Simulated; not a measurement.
Base system: ZnF₂ in the rutile structure (space group P4_2/mnm, No. 136; a = 4.8011 Å, c = 3.1749 Å). Axes: x, y, z lie along a, b, c of the conventional cell.

Level of theory: PBE, PAW, cutoff 420 eV, no SOC.

Strains are applied to the cell and any free atomic positions relax.

One change was made to it. Results:

The band gap shrinks by 0.03 eV, from 3.52 eV to 3.49 eV; the energy goes up by 3.6 meV/atom; the pressure (mean of the normal stresses, compression positive) goes from zero to -2.43 GPa.

Which of these changes matches the shifts?
A) uniaxial strain ε_xx = +1.80 %
B) uniaxial strain ε_xx = +3.00 %
C) uniaxial strain ε_xx = +1.20 %

B, uniaxial strain ε_xx = +3.00 %. For comparison, the energy relative to the base in the other runs: uniaxial strain ε_xx = +1.20 % gives +0.6 meV/atom; uniaxial strain ε_xx = +1.80 % gives +1.4 meV/atom.

Stability against distortions was not tested.
